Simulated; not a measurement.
We consider BiTeBr (P3m1, No. 156, 3 atoms in the cell; start mp-33723), described by r²SCAN (plane waves, PAW).

Run with plane-wave cutoff 560 eV, 12×12×6 k mesh (along the axes of the cell as run), Fermi–Dirac smearing 0.01 eV, scalar-relativistic PAW data made under PBE.

Cell (relaxed with PBE-D3(BJ)):

```cif
data_BiBrTe
_chemical_formula_sum 'Bi1 Te1 Br1'
_space_group_name_H-M_alt 'P3m1'
_space_group_IT_number 156
_space_group_name_Hall 'P 3 -2"'
_cell_length_a 4.27488
_cell_length_b 4.27488
_cell_length_c 6.48604
_cell_angle_alpha 90.000
_cell_angle_beta 90.000
_cell_angle_gamma 120.000
loop_
_atom_site_label
_atom_site_type_symbol
_atom_site_symmetry_multiplicity
_atom_site_Wyckoff_symbol
_atom_site_fract_x
_atom_site_fract_y
_atom_site_fract_z
_atom_site_occupancy
Bi1 Bi 1 a 0.00000 0.00000 0.00693 1
Te1 Te 1 b 0.33333 0.66667 0.27694 1
Br1 Br 1 c 0.66667 0.33333 0.71613 1
```

**Question.** Give the computed band gap and Γ–Γ gap.

**Answer.** 
* **band gap**: 1.38 eV
* **Γ–Γ gap**: 2.71 eV

Note: cell and atoms aren't relaxed at this level (largest force component 0.19 eV/Å, pressure 1.0 GPa).

Spin–orbit coupling is not included; with these elements it can move the gap by several tenths of an eV or more.

A start named mp-… is a Materials Project structure, which need not be a measured phase.
